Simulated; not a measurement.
A frame of ab initio MD of partly ordered In10Ga10Zn10O40 on rock-salt TiN (001) on one leg of its quench (1541 K at the leg's start), 840 fs into this leg, kinetic temperature 1506 K, at a set volume with crystal atoms held. The leg lasts 0.8 ps and starts with fresh velocities, so the frame isn't in equilibrium. It is a model cell: composition and starting density were chosen by hand.

```yaml
crystal:
  lattice:
    - [9.00900, 0.00000, 0.00000]
    - [0.00000, 9.00900, 0.00000]
    - [0.00000, 0.00000, 20.10208]
  atoms:
    - { symbol: N, position: [0.00000, 0.00000, 0.01492] }
    - { symbol: N, position: [0.00000, 0.33333, 0.01492] }
    - { symbol: N, position: [0.00000, 0.66667, 0.01492] }
    - { symbol: N, position: [0.33333, 0.00000, 0.01492] }
    - { symbol: N, position: [0.33333, 0.33333, 0.01492] }
    - { symbol: N, position: [0.33333, 0.66667, 0.01492] }
    - { symbol: N, position: [0.66667, 0.00000, 0.01492] }
    - { symbol: N, position: [0.66667, 0.33333, 0.01492] }
    - { symbol: N, position: [0.66667, 0.66667, 0.01492] }
    - { symbol: N, position: [0.16672, 0.16672, 0.12053] }
    - { symbol: N, position: [0.16672, 0.50006, 0.12053] }
    - { symbol: N, position: [0.16672, 0.83339, 0.12053] }
    - { symbol: N, position: [0.50006, 0.16672, 0.12053] }
    - { symbol: N, position: [0.50006, 0.50006, 0.12053] }
    - { symbol: N, position: [0.50006, 0.83339, 0.12053] }
    - { symbol: N, position: [0.83339, 0.16672, 0.12053] }
    - { symbol: N, position: [0.83339, 0.50006, 0.12053] }
    - { symbol: N, position: [0.83339, 0.83339, 0.12053] }
    - { symbol: N, position: [0.00000, 0.00000, 0.22620] }
    - { symbol: N, position: [0.00000, 0.33333, 0.22620] }
    - { symbol: N, position: [0.00000, 0.66667, 0.22620] }
    - { symbol: N, position: [0.33333, 0.00000, 0.22620] }
    - { symbol: N, position: [0.33333, 0.33333, 0.22620] }
    - { symbol: N, position: [0.33333, 0.66667, 0.22620] }
    - { symbol: N, position: [0.66667, 0.00000, 0.22620] }
    - { symbol: N, position: [0.66667, 0.33333, 0.22620] }
    - { symbol: N, position: [0.66667, 0.66667, 0.22620] }
    - { symbol: N, position: [0.16672, 0.16672, 0.33181] }
    - { symbol: N, position: [0.16672, 0.50006, 0.33181] }
    - { symbol: N, position: [0.16672, 0.83339, 0.33181] }
    - { symbol: N, position: [0.50006, 0.16672, 0.33181] }
    - { symbol: N, position: [0.50006, 0.50006, 0.33181] }
    - { symbol: N, position: [0.50006, 0.83339, 0.33181] }
    - { symbol: N, position: [0.83339, 0.16672, 0.33181] }
    - { symbol: N, position: [0.83339, 0.50006, 0.33181] }
    - { symbol: N, position: [0.83339, 0.83339, 0.33181] }
    - { symbol: Ti, position: [0.16672, 0.16672, 0.01492] }
    - { symbol: Ti, position: [0.16672, 0.50006, 0.01492] }
    - { symbol: Ti, position: [0.16672, 0.83339, 0.01492] }
    - { symbol: Ti, position: [0.50006, 0.16672, 0.01492] }
    - { symbol: Ti, position: [0.50006, 0.50006, 0.01492] }
    - { symbol: Ti, position: [0.50006, 0.83339, 0.01492] }
    - { symbol: Ti, position: [0.83339, 0.16672, 0.01492] }
    - { symbol: Ti, position: [0.83339, 0.50006, 0.01492] }
    - { symbol: Ti, position: [0.83339, 0.83339, 0.01492] }
    - { symbol: Ti, position: [0.00000, 0.00000, 0.12053] }
    - { symbol: Ti, position: [0.00000, 0.33333, 0.12053] }
    - { symbol: Ti, position: [0.00000, 0.66667, 0.12053] }
    - { symbol: Ti, position: [0.33333, 0.00000, 0.12053] }
    - { symbol: Ti, position: [0.33333, 0.33333, 0.12053] }
    - { symbol: Ti, position: [0.33333, 0.66667, 0.12053] }
    - { symbol: Ti, position: [0.66667, 0.00000, 0.12053] }
    - { symbol: Ti, position: [0.66667, 0.33333, 0.12053] }
    - { symbol: Ti, position: [0.66667, 0.66667, 0.12053] }
    - { symbol: Ti, position: [0.16672, 0.16672, 0.22620] }
    - { symbol: Ti, position: [0.16672, 0.50006, 0.22620] }
    - { symbol: Ti, position: [0.16672, 0.83339, 0.22620] }
    - { symbol: Ti, position: [0.50006, 0.16672, 0.22620] }
    - { symbol: Ti, position: [0.50006, 0.50006, 0.22620] }
    - { symbol: Ti, position: [0.50006, 0.83339, 0.22620] }
    - { symbol: Ti, position: [0.83339, 0.16672, 0.22620] }
    - { symbol: Ti, position: [0.83339, 0.50006, 0.22620] }
    - { symbol: Ti, position: [0.83339, 0.83339, 0.22620] }
    - { symbol: Ti, position: [0.00000, 0.00000, 0.33181] }
    - { symbol: Ti, position: [0.00000, 0.33333, 0.33181] }
    - { symbol: Ti, position: [0.00000, 0.66667, 0.33181] }
    - { symbol: Ti, position: [0.33333, 0.00000, 0.33181] }
    - { symbol: Ti, position: [0.33333, 0.33333, 0.33181] }
    - { symbol: Ti, position: [0.33333, 0.66667, 0.33181] }
    - { symbol: Ti, position: [0.66667, 0.00000, 0.33181] }
    - { symbol: Ti, position: [0.66667, 0.33333, 0.33181] }
    - { symbol: Ti, position: [0.66667, 0.66667, 0.33181] }
    - { symbol: In, position: [0.62872, 0.68016, 0.86413] }
    - { symbol: In, position: [0.51794, 0.45138, 0.48509] }
    - { symbol: In, position: [0.75099, 0.99642, 0.84032] }
    - { symbol: In, position: [0.87986, 0.10336, 0.67869] }
    - { symbol: In, position: [0.29567, 0.85382, 0.54502] }
    - { symbol: In, position: [0.13996, 0.97787, 0.70439] }
    - { symbol: In, position: [0.89412, 0.16806, 0.46020] }
    - { symbol: In, position: [0.67850, 0.33675, 0.89202] }
    - { symbol: In, position: [0.18253, 0.21948, 0.57739] }
    - { symbol: In, position: [0.50996, 0.04127, 0.76037] }
    - { symbol: Ga, position: [0.66246, 0.83656, 0.61276] }
    - { symbol: Ga, position: [0.07947, 0.51459, 0.71638] }
    - { symbol: Ga, position: [0.33448, 0.33007, 0.90464] }
    - { symbol: Ga, position: [0.43671, 0.70372, 0.69482] }
    - { symbol: Ga, position: [0.34090, 0.36128, 0.74288] }
    - { symbol: Ga, position: [0.15428, 0.84032, 0.43392] }
    - { symbol: Ga, position: [0.29731, 0.63056, 0.84788] }
    - { symbol: Ga, position: [0.85826, 0.53270, 0.44841] }
    - { symbol: Ga, position: [0.80704, 0.34635, 0.59014] }
    - { symbol: Ga, position: [0.77062, 0.53252, 0.73467] }
    - { symbol: Zn, position: [0.49180, 0.12438, 0.44626] }
    - { symbol: Zn, position: [0.16155, 0.53067, 0.58117] }
    - { symbol: Zn, position: [0.29059, 0.96062, 0.88697] }
    - { symbol: Zn, position: [0.93733, 0.74108, 0.84829] }
    - { symbol: Zn, position: [0.04199, 0.16527, 0.85226] }
    - { symbol: Zn, position: [0.50268, 0.19950, 0.61445] }
    - { symbol: Zn, position: [0.01839, 0.46561, 0.86714] }
    - { symbol: Zn, position: [0.99070, 0.73215, 0.58245] }
    - { symbol: Zn, position: [0.69354, 0.83477, 0.46931] }
    - { symbol: Zn, position: [0.18325, 0.50945, 0.44615] }
    - { symbol: O, position: [0.08974, 0.62834, 0.80780] }
    - { symbol: O, position: [0.96129, 0.98964, 0.79569] }
    - { symbol: O, position: [0.37240, 0.08054, 0.56342] }
    - { symbol: O, position: [0.83590, 0.18118, 0.91108] }
    - { symbol: O, position: [0.83480, 0.84919, 0.55422] }
    - { symbol: O, position: [0.83349, 0.51490, 0.91526] }
    - { symbol: O, position: [0.68538, 0.02816, 0.44022] }
    - { symbol: O, position: [0.35734, 0.33349, 0.42609] }
    - { symbol: O, position: [0.00243, 0.36839, 0.42549] }
    - { symbol: O, position: [0.19853, 0.17452, 0.91616] }
    - { symbol: O, position: [0.47310, 0.87741, 0.91528] }
    - { symbol: O, position: [0.95923, 0.65480, 0.67256] }
    - { symbol: O, position: [0.49591, 0.53221, 0.91738] }
    - { symbol: O, position: [0.85931, 0.15431, 0.56877] }
    - { symbol: O, position: [0.65081, 0.05132, 0.66201] }
    - { symbol: O, position: [0.19114, 0.49909, 0.91300] }
    - { symbol: O, position: [0.18189, 0.80273, 0.91987] }
    - { symbol: O, position: [0.32977, 0.85902, 0.66611] }
    - { symbol: O, position: [0.31192, 0.68627, 0.43289] }
    - { symbol: O, position: [0.90654, 0.50649, 0.54266] }
    - { symbol: O, position: [0.10639, 0.33523, 0.77494] }
    - { symbol: O, position: [0.60904, 0.36127, 0.57309] }
    - { symbol: O, position: [0.27547, 0.04922, 0.79109] }
    - { symbol: O, position: [0.42256, 0.20507, 0.70193] }
    - { symbol: O, position: [0.28965, 0.52705, 0.70204] }
    - { symbol: O, position: [0.62089, 0.65565, 0.66338] }
    - { symbol: O, position: [0.52616, 0.82695, 0.53993] }
    - { symbol: O, position: [0.01845, 0.98599, 0.42249] }
    - { symbol: O, position: [0.80046, 0.83200, 0.91178] }
    - { symbol: O, position: [0.50435, 0.19514, 0.91664] }
    - { symbol: O, position: [0.01937, 0.66414, 0.42400] }
    - { symbol: O, position: [0.78749, 0.73844, 0.77528] }
    - { symbol: O, position: [0.70960, 0.33216, 0.43852] }
    - { symbol: O, position: [0.86294, 0.38524, 0.67702] }
    - { symbol: O, position: [0.36355, 0.43664, 0.81706] }
    - { symbol: O, position: [0.31812, 0.43589, 0.53752] }
    - { symbol: O, position: [0.67829, 0.62903, 0.42448] }
    - { symbol: O, position: [0.43512, 0.76073, 0.80356] }
    - { symbol: O, position: [0.34288, 0.99158, 0.42868] }
    - { symbol: O, position: [0.67411, 0.38701, 0.78557] }
```

All values below come from PBE, scalar-relativistic without spin-orbit coupling (plane waves to 420 eV, PAW). Sampling: the zone centre alone; Fermi-Dirac width 0.1 eV; no spin polarisation. One k-point is coarse where levels lie close to the Fermi energy, as here: forces can move by some tenths of an eV/Å on a denser mesh.

Q: What forces act on the atoms?

A: 
```json
[
 {"atom": "N1", "Fx": "-0.03", "Fy": "0.13", "Fz": "0.25"},
 {"atom": "N2", "Fx": "0.14", "Fy": "0.05", "Fz": "0.43"},
 {"atom": "N3", "Fx": "-0.16", "Fy": "-0.17", "Fz": "0.78"},
 {"atom": "N4", "Fx": "-0.21", "Fy": "0.44", "Fz": "1.39"},
 {"atom": "N5", "Fx": "0.12", "Fy": "0.25", "Fz": "0.01"},
 {"atom": "N6", "Fx": "0.25", "Fy": "-0.30", "Fz": "1.78"},
 {"atom": "N7", "Fx": "0.19", "Fy": "0.30", "Fz": "0.99"},
 {"atom": "N8", "Fx": "0.13", "Fy": "0.26", "Fz": "0.34"},
 {"atom": "N9", "Fx": "-0.07", "Fy": "0.08", "Fz": "0.90"},
 {"atom": "N10", "Fx": "-0.05", "Fy": "-0.04", "Fz": "-0.37"},
 {"atom": "N11", "Fx": "-0.03", "Fy": "-0.01", "Fz": "-0.40"},
 {"atom": "N12", "Fx": "-0.03", "Fy": "-0.03", "Fz": "-0.07"},
 {"atom": "N13", "Fx": "0.00", "Fy": "-0.02", "Fz": "-0.33"},
 {"atom": "N14", "Fx": "-0.03", "Fy": "-0.05", "Fz": "-0.36"},
 {"atom": "N15", "Fx": "-0.02", "Fy": "0.05", "Fz": "-0.39"},
 {"atom": "N16", "Fx": "-0.05", "Fy": "-0.03", "Fz": "-0.41"},
 {"atom": "N17", "Fx": "0.01", "Fy": "-0.04", "Fz": "-0.32"},
 {"atom": "N18", "Fx": "0.00", "Fy": "-0.01", "Fz": "-0.50"},
 {"atom": "N19", "Fx": "0.00", "Fy": "0.01", "Fz": "0.12"},
 {"atom": "N20", "Fx": "-0.08", "Fy": "0.05", "Fz": "0.32"},
 {"atom": "N21", "Fx": "-0.04", "Fy": "0.00", "Fz": "0.17"},
 {"atom": "N22", "Fx": "0.03", "Fy": "-0.01", "Fz": "0.15"},
 {"atom": "N23", "Fx": "0.02", "Fy": "0.00", "Fz": "0.18"},
 {"atom": "N24", "Fx": "-0.01", "Fy": "-0.01", "Fz": "0.33"},
 {"atom": "N25", "Fx": "-0.05", "Fy": "0.02", "Fz": "0.50"},
 {"atom": "N26", "Fx": "-0.01", "Fy": "-0.03", "Fz": "0.46"},
 {"atom": "N27", "Fx": "0.02", "Fy": "-0.02", "Fz": "0.38"},
 {"atom": "N28", "Fx": "-0.12", "Fy": "0.26", "Fz": "-1.09"},
 {"atom": "N29", "Fx": "0.26", "Fy": "-0.06", "Fz": "-0.97"},
 {"atom": "N30", "Fx": "-0.05", "Fy": "0.03", "Fz": "-0.50"},
 {"atom": "N31", "Fx": "0.38", "Fy": "-0.07", "Fz": "-0.46"},
 {"atom": "N32", "Fx": "0.09", "Fy": "0.06", "Fz": "-0.86"},
 {"atom": "N33", "Fx": "0.41", "Fy": "-0.21", "Fz": "-0.60"},
 {"atom": "N34", "Fx": "0.35", "Fy": "0.04", "Fz": "-0.09"},
 {"atom": "N35", "Fx": "0.29", "Fy": "0.08", "Fz": "-0.91"},
 {"atom": "N36", "Fx": "-0.15", "Fy": "-0.07", "Fz": "-0.58"},
 {"atom": "Ti37", "Fx": "-0.38", "Fy": "-0.41", "Fz": "0.00"},
 {"atom": "Ti38", "Fx": "-0.22", "Fy": "0.83", "Fz": "-0.23"},
 {"atom": "Ti39", "Fx": "0.03", "Fy": "-0.61", "Fz": "-2.74"},
 {"atom": "Ti40", "Fx": "0.31", "Fy": "-0.80", "Fz": "-0.52"},
 {"atom": "Ti41", "Fx": "0.01", "Fy": "1.28", "Fz": "-0.18"},
 {"atom": "Ti42", "Fx": "-0.41", "Fy": "0.53", "Fz": "-3.19"},
 {"atom": "Ti43", "Fx": "0.39", "Fy": "-0.36", "Fz": "-0.83"},
 {"atom": "Ti44", "Fx": "0.47", "Fy": "0.60", "Fz": "-0.46"},
 {"atom": "Ti45", "Fx": "-0.20", "Fy": "0.10", "Fz": "-1.02"},
 {"atom": "Ti46", "Fx": "0.03", "Fy": "0.09", "Fz": "0.20"},
 {"atom": "Ti47", "Fx": "0.03", "Fy": "0.04", "Fz": "0.04"},
 {"atom": "Ti48", "Fx": "0.08", "Fy": "-0.05", "Fz": "0.17"},
 {"atom": "Ti49", "Fx": "0.00", "Fy": "0.06", "Fz": "0.26"},
 {"atom": "Ti50", "Fx": "0.07", "Fy": "0.07", "Fz": "0.21"},
 {"atom": "Ti51", "Fx": "-0.03", "Fy": "-0.08", "Fz": "0.15"},
 {"atom": "Ti52", "Fx": "0.04", "Fy": "0.11", "Fz": "0.09"},
 {"atom": "Ti53", "Fx": "0.04", "Fy": "0.01", "Fz": "0.37"},
 {"atom": "Ti54", "Fx": "0.02", "Fy": "-0.07", "Fz": "0.16"},
 {"atom": "Ti55", "Fx": "-0.03", "Fy": "0.02", "Fz": "-0.37"},
 {"atom": "Ti56", "Fx": "0.11", "Fy": "0.02", "Fz": "-0.37"},
 {"atom": "Ti57", "Fx": "-0.01", "Fy": "0.02", "Fz": "-0.33"},
 {"atom": "Ti58", "Fx": "-0.02", "Fy": "-0.09", "Fz": "-0.22"},
 {"atom": "Ti59", "Fx": "-0.04", "Fy": "0.15", "Fz": "-0.17"},
 {"atom": "Ti60", "Fx": "0.06", "Fy": "-0.04", "Fz": "-0.02"},
 {"atom": "Ti61", "Fx": "0.14", "Fy": "-0.09", "Fz": "-0.18"},
 {"atom": "Ti62", "Fx": "0.06", "Fy": "0.14", "Fz": "-0.25"},
 {"atom": "Ti63", "Fx": "-0.07", "Fy": "-0.06", "Fz": "-0.23"},
 {"atom": "Ti64", "Fx": "-0.39", "Fy": "0.44", "Fz": "-1.27"},
 {"atom": "Ti65", "Fx": "0.59", "Fy": "-0.25", "Fz": "-0.75"},
 {"atom": "Ti66", "Fx": "-0.56", "Fy": "0.00", "Fz": "-2.07"},
 {"atom": "Ti67", "Fx": "0.41", "Fy": "0.25", "Fz": "1.59"},
 {"atom": "Ti68", "Fx": "0.14", "Fy": "-0.12", "Fz": "1.58"},
 {"atom": "Ti69", "Fx": "0.95", "Fy": "-0.04", "Fz": "0.94"},
 {"atom": "Ti70", "Fx": "0.27", "Fy": "-0.17", "Fz": "0.45"},
 {"atom": "Ti71", "Fx": "0.18", "Fy": "0.11", "Fz": "0.60"},
 {"atom": "Ti72", "Fx": "-0.53", "Fy": "0.31", "Fz": "-0.55"},
 {"atom": "In73", "Fx": "-0.32", "Fy": "1.41", "Fz": "-0.15"},
 {"atom": "In74", "Fx": "0.45", "Fy": "0.33", "Fz": "-0.03"},
 {"atom": "In75", "Fx": "-0.52", "Fy": "0.73", "Fz": "0.24"},
 {"atom": "In76", "Fx": "-0.70", "Fy": "0.47", "Fz": "-0.27"},
 {"atom": "In77", "Fx": "0.99", "Fy": "0.58", "Fz": "1.17"},
 {"atom": "In78", "Fx": "1.37", "Fy": "-0.26", "Fz": "1.77"},
 {"atom": "In79", "Fx": "-1.79", "Fy": "-0.48", "Fz": "1.13"},
 {"atom": "In80", "Fx": "-0.50", "Fy": "1.30", "Fz": "-1.73"},
 {"atom": "In81", "Fx": "0.31", "Fy": "0.15", "Fz": "-0.25"},
 {"atom": "In82", "Fx": "-0.55", "Fy": "-0.47", "Fz": "0.61"},
 {"atom": "Ga83", "Fx": "0.34", "Fy": "0.58", "Fz": "-1.12"},
 {"atom": "Ga84", "Fx": "-0.62", "Fy": "0.35", "Fz": "1.03"},
 {"atom": "Ga85", "Fx": "0.59", "Fy": "0.62", "Fz": "-0.94"},
 {"atom": "Ga86", "Fx": "-1.21", "Fy": "-1.21", "Fz": "2.07"},
 {"atom": "Ga87", "Fx": "-0.77", "Fy": "-3.82", "Fz": "-2.26"},
 {"atom": "Ga88", "Fx": "1.62", "Fy": "-0.49", "Fz": "0.67"},
 {"atom": "Ga89", "Fx": "-1.20", "Fy": "0.53", "Fz": "0.28"},
 {"atom": "Ga90", "Fx": "-0.21", "Fy": "-1.73", "Fz": "1.23"},
 {"atom": "Ga91", "Fx": "0.24", "Fy": "2.05", "Fz": "-0.94"},
 {"atom": "Ga92", "Fx": "-0.70", "Fy": "1.07", "Fz": "-0.98"},
 {"atom": "Zn93", "Fx": "0.13", "Fy": "0.80", "Fz": "0.85"},
 {"atom": "Zn94", "Fx": "0.05", "Fy": "0.09", "Fz": "0.35"},
 {"atom": "Zn95", "Fx": "0.45", "Fy": "1.20", "Fz": "-1.52"},
 {"atom": "Zn96", "Fx": "1.20", "Fy": "1.16", "Fz": "-0.23"},
 {"atom": "Zn97", "Fx": "-0.25", "Fy": "-0.61", "Fz": "-1.52"},
 {"atom": "Zn98", "Fx": "0.98", "Fy": "-0.11", "Fz": "-0.30"},
 {"atom": "Zn99", "Fx": "-1.07", "Fy": "-0.73", "Fz": "-1.03"},
 {"atom": "Zn100", "Fx": "-0.17", "Fy": "-0.42", "Fz": "0.22"},
 {"atom": "Zn101", "Fx": "-0.37", "Fy": "-1.01", "Fz": "1.36"},
 {"atom": "Zn102", "Fx": "1.00", "Fy": "-1.22", "Fz": "0.37"},
 {"atom": "O103", "Fx": "0.81", "Fy": "0.20", "Fz": "-0.76"},
 {"atom": "O104", "Fx": "0.37", "Fy": "1.13", "Fz": "0.48"},
 {"atom": "O105", "Fx": "-0.65", "Fy": "0.60", "Fz": "-0.81"},
 {"atom": "O106", "Fx": "1.13", "Fy": "-1.26", "Fz": "-0.30"},
 {"atom": "O107", "Fx": "-1.53", "Fy": "-0.23", "Fz": "0.29"},
 {"atom": "O108", "Fx": "-0.06", "Fy": "-0.31", "Fz": "-0.65"},
 {"atom": "O109", "Fx": "0.24", "Fy": "0.69", "Fz": "-1.36"},
 {"atom": "O110", "Fx": "0.29", "Fy": "-0.50", "Fz": "-0.71"},
 {"atom": "O111", "Fx": "0.32", "Fy": "-0.45", "Fz": "1.24"},
 {"atom": "O112", "Fx": "-0.58", "Fy": "-0.33", "Fz": "-0.08"},
 {"atom": "O113", "Fx": "2.15", "Fy": "-1.45", "Fz": "1.96"},
 {"atom": "O114", "Fx": "0.67", "Fy": "-0.24", "Fz": "0.77"},
 {"atom": "O115", "Fx": "0.31", "Fy": "-1.06", "Fz": "0.35"},
 {"atom": "O116", "Fx": "0.72", "Fy": "0.59", "Fz": "-0.79"},
 {"atom": "O117", "Fx": "0.44", "Fy": "-2.02", "Fz": "-0.02"},
 {"atom": "O118", "Fx": "1.41", "Fy": "-0.69", "Fz": "1.94"},
 {"atom": "O119", "Fx": "-1.14", "Fy": "-0.49", "Fz": "0.22"},
 {"atom": "O120", "Fx": "-0.15", "Fy": "0.22", "Fz": "-0.36"},
 {"atom": "O121", "Fx": "0.07", "Fy": "-0.62", "Fz": "-0.71"},
 {"atom": "O122", "Fx": "-0.38", "Fy": "0.02", "Fz": "-1.01"},
 {"atom": "O123", "Fx": "-0.74", "Fy": "0.19", "Fz": "-0.45"},
 {"atom": "O124", "Fx": "-0.43", "Fy": "-0.06", "Fz": "0.22"},
 {"atom": "O125", "Fx": "0.10", "Fy": "-0.82", "Fz": "0.14"},
 {"atom": "O126", "Fx": "-0.75", "Fy": "1.29", "Fz": "-0.46"},
 {"atom": "O127", "Fx": "0.17", "Fy": "2.52", "Fz": "-2.34"},
 {"atom": "O128", "Fx": "-0.10", "Fy": "0.52", "Fz": "0.24"},
 {"atom": "O129", "Fx": "1.01", "Fy": "-0.78", "Fz": "0.69"},
 {"atom": "O130", "Fx": "-1.22", "Fy": "1.23", "Fz": "1.81"},
 {"atom": "O131", "Fx": "0.31", "Fy": "-0.45", "Fz": "0.20"},
 {"atom": "O132", "Fx": "-0.94", "Fy": "0.62", "Fz": "-0.36"},
 {"atom": "O133", "Fx": "-0.88", "Fy": "0.23", "Fz": "1.83"},
 {"atom": "O134", "Fx": "-1.52", "Fy": "-2.06", "Fz": "1.23"},
 {"atom": "O135", "Fx": "-0.50", "Fy": "0.67", "Fz": "-0.64"},
 {"atom": "O136", "Fx": "0.31", "Fy": "-1.14", "Fz": "0.61"},
 {"atom": "O137", "Fx": "1.26", "Fy": "0.91", "Fz": "5.56"},
 {"atom": "O138", "Fx": "-0.88", "Fy": "0.52", "Fz": "0.36"},
 {"atom": "O139", "Fx": "-0.10", "Fy": "1.02", "Fz": "2.62"},
 {"atom": "O140", "Fx": "-0.01", "Fy": "-1.75", "Fz": "-1.59"},
 {"atom": "O141", "Fx": "-1.78", "Fy": "-1.05", "Fz": "-1.29"},
 {"atom": "O142", "Fx": "0.39", "Fy": "0.83", "Fz": "0.74"}
]
```
(forces in eV/Å)
